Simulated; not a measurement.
Sc on the 1x1 (100) surface of rock-salt ZrN (cut with top plane N + Zr), one in a 2x1 cell, energies for each (21.1 Å²). Energies are against an atom of hcp Sc, without zero-point or thermal terms; each row is named by its start.

Level of theory: PBE (plane waves to 420 eV, PAW).

Problem. Which site binds most strongly?
A. top Zr
B. top N
C. hollow N-N-Zr-Zr

Solution. B, top N. Adsorption energies: top N 0.54 eV; hollow N-N-Zr-Zr 1.44 eV; top Zr 2.57 eV.
